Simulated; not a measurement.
# One O on a slab of composition ZrC (8 atoms a cell, 7.0 Å from the lowest to the highest atom), built from the crystal ZrC of space group 225, at the in-plane lattice given, started with O 1.9 Å from Zr

Level of theory: r2SCAN, at the PBE geometry (plane waves to 500 eV, PAW).

Slab: 9 atoms; k 12x9x1, smearing 0.1 eV, dipole-corrected; single point; on the structure that PBE left with the lower four host atoms held fixed; no spin, no spin-orbit, no U, no dispersion correction.

End structure:

```yaml
crystal:
  lattice:
    - [3.33250, 0.00000, 0.00000]
    - [-3.33250, 3.33250, 0.00000]
    - [0.00000, 0.00000, 26.00000]
  atoms:
    - { symbol: C, position: [0.00000, 0.00000, 0.30769] }
    - { symbol: C, position: [0.00000, 0.50000, 0.39832] }
    - { symbol: C, position: [0.99799, 0.00005, 0.48865] }
    - { symbol: C, position: [0.98617, 0.49954, 0.57479] }
    - { symbol: Zr, position: [0.00000, 0.00000, 0.39832] }
    - { symbol: Zr, position: [0.00000, 0.50000, 0.30769] }
    - { symbol: Zr, position: [0.98167, 0.99996, 0.57684] }
    - { symbol: Zr, position: [0.99884, 0.49976, 0.48802] }
    - { symbol: O, position: [0.18754, 0.50049, 0.62235] }
```

* **adsorption energy against ½ O2(g) at the same level**: -2.92 eV
* **work function of the top face**: 4.47 eV
* **change of the work function**: 0.51 eV
* **shift of the top vacuum level against the same slab when clean**: 0.51 eV
* **height of the binding atom over the top host atoms**: 1.210 Å
* **nearest host atoms of the binding atom (each site of the cell once, at its nearest periodic image)**: C at 1.41 Å, Zr at 2.27 Å, Zr at 3.55 Å
* **host atoms bonded to the adsorbate at the end**: C + two Zr (periodic images of one site, both at 2.27 Å)
* **cost**: around 3 core-minutes (rough)

More negative is more strongly bound.
